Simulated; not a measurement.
**NiSi2 with two functionals, biaxial strain −2.71 %, plane normal [111], relaxed out of plane**

The parent structure is NiSi2 (space group Fm-3m, No. 225; a = 5.4459 Å; not spin-polarised; relaxed with 0.1 eV smearing). Axes: x, y, z lie along the cube axes.

(Cell as relaxed with PBE.)

Levels (PAW): PBE (420 eV, scalar-relativistic without spin-orbit coupling); r2SCAN (500 eV, spin-orbit coupling left out).

Each level relaxes its own structure.

| base | PBE | r2SCAN |
|---|---|---|
| volume per atom | 13.46 Å³ | 13.02 Å³ |
| lattice parameter a | 5.446 Å | 5.386 Å |
| band gap | zero | zero |

It is then changed as follows: biaxial strain −2.71 %, plane normal [111], relaxed out of plane (Cartesian); in-plane vectors clamped, the third vector and the atoms free.

```
quantity                           PBE  r2SCAN
-----------------------------  -------  ------
ratio −ε⊥/ε∥                      0.93     [?]
shortest interatomic distance  2.324 Å     [?]
```

Task: Given the PBE results, estimate those of r2SCAN.

Result: 
- ratio −ε⊥/ε∥, r2SCAN: 0.82
- shortest interatomic distance, r2SCAN: 2.296 Å

PBE's ratio −ε⊥/ε∥ lies 0.11 above r2SCAN's; PBE's shortest interatomic distance lies 0.028 Å above r2SCAN's (1.2 %). Neither level is exact; r2SCAN is the comparison here, not a measurement.

Whether these cells are dynamically stable was not tested. Seeded moments were not kept for the base. All final runs are without spin polarisation.
